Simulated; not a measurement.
Response to strain in K2Se

The reference is K2Se in the anti-fluorite structure (space group Fm-3m, No. 225; a = 7.610 Å).

Strains are applied to the cell and any free atomic positions relax.

All numbers come from plane-wave PAW DFT at the PBEsol level (unnamed code 420 eV), no SOC.

```csv
isotropic strain (%),pressure (GPa)
-3,2.0
-2.5,1.6
-1,0.6
0,0.0
0.5,?
1,-0.5
1.5,-0.7
2,-0.9
3,-1.3
```

### Question
Fit P = P₀ − Bδ + Cδ² with δ = (1 + ε)³ − 1 to the rows shown and predict the withheld row.

### Answer
Least squares on the printed values gives P₀ = 0.0 GPa, B = 18.4 GPa, C = 47.3 GPa (largest residual 0.0 GPa); this predicts -0.2 GPa, and the run gives -0.2 GPa, in agreement.

Stability against distortions was not tested.
